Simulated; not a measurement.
A 128-atom cell of N on the C site in C (P6_3/mmc), charge +1, off equilibrium (a step of a relaxation). All values below come from PBE, PAW (plane waves to 420 eV). 2×2×2 Γ-centred k-points, no spin polarisation. The relaxation began from the geometry relaxed at the charge before, with small random moves.

```
128
Lattice="10.046 0.000 0.000 -5.023 8.700 0.000 0.000 0.000 8.361" Properties=species:S:1:pos:R:3 pbc="T T T"
N      0.008     1.328     0.299
C     -0.005     1.430     1.837
C      1.262     0.734     2.349
C      1.253     0.730     3.931
C     -0.002     1.445     4.441
C      0.009     1.448     6.029
C      1.238     0.739     6.529
C      1.238     0.705     8.135
C     -1.266     3.629     0.263
C     -1.263     3.626     1.822
C      0.003     2.894     2.330
C     -0.006     2.894     3.914
C     -1.258     3.628     4.437
C     -1.256     3.629     6.005
C     -0.001     2.945     6.536
C      0.005     3.062     8.044
C     -2.519     5.814     0.259
C     -2.510     5.799     1.824
C     -1.254     5.071     2.347
C     -1.256     5.075     3.916
C     -2.514     5.801     4.441
C     -2.513     5.806     6.005
C     -1.259     5.096     6.536
C     -1.261     5.096     8.082
C     -3.759     7.959     0.263
C     -3.770     7.951     1.844
C     -2.517     7.247     2.353
C     -2.510     7.252     3.922
C     -3.769     7.974     4.452
C     -3.770     7.972     6.005
C     -2.512     7.251     6.533
C     -2.517     7.240     8.099
C      2.491     1.456     0.276
C      2.500     1.456     1.829
C      3.773     0.725     2.357
C      3.768     0.726     3.919
C      2.508     1.453     4.439
C      2.514     1.449     6.010
C      3.753     0.732     6.540
C      3.747     0.728     8.092
C      1.240     3.637     0.269
C      1.248     3.617     1.820
C      2.501     2.894     2.350
C      2.509     2.901     3.909
C      1.265     3.634     4.431
C      1.253     3.641     6.003
C      2.516     2.907     6.536
C      2.506     2.899     8.087
C      0.004     5.816     0.264
C     -0.007     5.807     1.826
C      1.255     5.086     2.352
C      1.258     5.081     3.910
C     -0.002     5.803     4.438
C     -0.001     5.806     6.003
C      1.255     5.077     6.515
C      1.258     5.088     8.101
C     -1.259     7.972     0.267
C     -1.261     7.978     1.829
C      0.000     7.257     2.353
C     -0.001     7.253     3.914
C     -1.259     7.976     4.445
C     -1.259     7.980     6.008
C     -0.002     7.255     6.533
C      0.003     7.259     8.099
C      5.015     1.457     0.264
C      5.025     1.455     1.831
C      6.287     0.734     2.353
C      6.280     0.728     3.924
C      5.018     1.450     4.447
C      5.016     1.452     6.013
C      6.277     0.721     6.536
C      6.287     0.718     8.092
C      3.773     3.630     0.264
C      3.772     3.631     1.826
C      5.021     2.901     2.352
C      5.021     2.900     3.922
C      3.766     3.625     4.441
C      3.760     3.621     6.010
C      5.018     2.901     6.529
C      5.024     2.901     8.097
C      2.511     5.809     0.254
C      2.512     5.804     1.825
C      3.769     5.076     2.352
C      3.770     5.076     3.917
C      2.514     5.803     4.439
C      2.512     5.803     6.002
C      3.766     5.073     6.531
C      3.763     5.075     8.092
C      1.260     7.987     0.259
C      1.261     7.984     1.829
C      2.518     7.253     2.352
C      2.511     7.252     3.920
C      1.255     7.976     4.443
C      1.254     7.974     6.007
C      2.505     7.251     6.531
C      2.508     7.243     8.092
C      7.548     1.465     0.260
C      7.532     1.463     1.838
C      8.792     0.724     2.358
C      8.799     0.725     3.937
C      7.532     1.455     4.457
C      7.534     1.447     6.002
C      8.812     0.733     6.534
C      8.812     0.695     8.121
C      6.282     3.625     0.257
C      6.272     3.629     1.822
C      7.544     2.899     2.345
C      7.533     2.904     3.924
C      6.279     3.626     4.441
C      6.280     3.629     6.006
C      7.537     2.908     6.526
C      7.540     2.892     8.090
C      5.021     5.797     0.255
C      5.025     5.797     1.823
C      6.277     5.072     2.350
C      6.280     5.075     3.916
C      5.021     5.797     4.442
C      5.021     5.798     6.007
C      6.280     5.077     6.532
C      6.277     5.075     8.092
C      3.765     7.972     0.245
C      3.769     7.963     1.842
C      5.026     7.252     2.349
C      5.024     7.247     3.927
C      3.768     7.969     4.452
C      3.772     7.962     5.999
C      5.022     7.235     6.534
C      5.017     7.234     8.077
```

### Question
Which atoms (counted from 1) feel the largest forces, and how much energy is released from this step to the end of the relaxation?

### Answer

| atom | Fx | Fy | Fz | size (eV/Å) |
|---|---|---|---|---|
| C16 | -0.59 | -2.57 | 1.03 | 2.83 |
| N1 | -0.35 | 2.59 | -0.32 | 2.64 |
| C8 | 0.87 | -0.22 | -1.14 | 1.45 |
| C104 | -0.90 | 0.55 | -0.88 | 1.37 |
| C121 | 0.16 | -0.89 | 0.94 | 1.31 |
From this step to the end, relaxation lowers the energy by 0.78 eV.
